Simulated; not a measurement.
A geometry from early in the relaxation of CO on the 1x1 (100) surface of rock-salt TiN (cut with top plane N + Ti), one in a 2x2 cell, started at the site 'top Ti'.

Host crystal: rock-salt TiN, a metal or without a clear band gap (PBE).

```yaml
crystal:
  lattice:
    - [6.00603, 0.00000, 0.00000]
    - [0.00000, 6.00603, 0.00000]
    - [0.00000, 0.00000, 25.50000]
  atoms:
    - { symbol: N, position: [0.00000, 0.00000, 0.37332] }
    - { symbol: N, position: [0.00000, 0.50000, 0.37332] }
    - { symbol: N, position: [0.50000, 0.00000, 0.37332] }
    - { symbol: N, position: [0.50000, 0.50000, 0.37332] }
    - { symbol: Ti, position: [0.25000, 0.25000, 0.37990] }
    - { symbol: Ti, position: [0.25000, 0.75000, 0.37990] }
    - { symbol: Ti, position: [0.75000, 0.25000, 0.37990] }
    - { symbol: Ti, position: [0.75000, 0.75000, 0.37990] }
    - { symbol: N, position: [0.25000, 0.25000, 0.45741] }
    - { symbol: N, position: [0.25000, 0.75000, 0.45741] }
    - { symbol: N, position: [0.75000, 0.25000, 0.45741] }
    - { symbol: N, position: [0.75000, 0.75000, 0.45741] }
    - { symbol: Ti, position: [0.00000, 0.00000, 0.45964] }
    - { symbol: Ti, position: [0.00000, 0.50000, 0.45964] }
    - { symbol: Ti, position: [0.50000, 0.00000, 0.45964] }
    - { symbol: Ti, position: [0.50000, 0.50000, 0.45964] }
    - { symbol: N, position: [0.00000, 0.00000, 0.54259] }
    - { symbol: N, position: [0.00000, 0.50000, 0.54259] }
    - { symbol: N, position: [0.50000, 0.00000, 0.54259] }
    - { symbol: N, position: [0.50000, 0.50000, 0.54259] }
    - { symbol: Ti, position: [0.25000, 0.25000, 0.54036] }
    - { symbol: Ti, position: [0.25000, 0.75000, 0.54036] }
    - { symbol: Ti, position: [0.75000, 0.25000, 0.54036] }
    - { symbol: Ti, position: [0.75000, 0.75000, 0.54036] }
    - { symbol: N, position: [0.25000, 0.25000, 0.62668] }
    - { symbol: N, position: [0.25000, 0.75000, 0.62668] }
    - { symbol: N, position: [0.75000, 0.25000, 0.62668] }
    - { symbol: N, position: [0.75000, 0.75000, 0.62668] }
    - { symbol: Ti, position: [0.00000, 0.00000, 0.62010] }
    - { symbol: Ti, position: [0.00000, 0.50000, 0.62010] }
    - { symbol: Ti, position: [0.50000, 0.00000, 0.62010] }
    - { symbol: Ti, position: [0.50000, 0.50000, 0.62010] }
    - { symbol: C, position: [0.00000, 0.00000, 0.73570] }
    - { symbol: O, position: [0.00000, 0.00000, 0.78080] }
```

Slab: 34 atoms, 6.5 Å thick at the start under the adsorbate (thin: gaps and levels are the slab's own); k 5x5x1, smearing 0.1 eV, dipole-corrected; one frame; start symmetry kept, larger cells not searched; no spin, no spin-orbit, no U, no dispersion correction.

**Question.** Which of the free atoms feel forces over three tenths of the largest in PBE, and what are they? Held atoms (counted from 1): 1, 2, 3, 4, 5, 6, 7, 8, 9, 10, 11, 12, 13, 14, 15, 16.

**Answer.** 

| atom | Fx (eV/Å) | Fy | Fz |
|---|---|---|---|
| O34 | 0.00 | 0.00 | -1.19 |
| Ti29 | 0.00 | 0.00 | 0.92 |
| C33 | 0.00 | 0.00 | 0.85 |
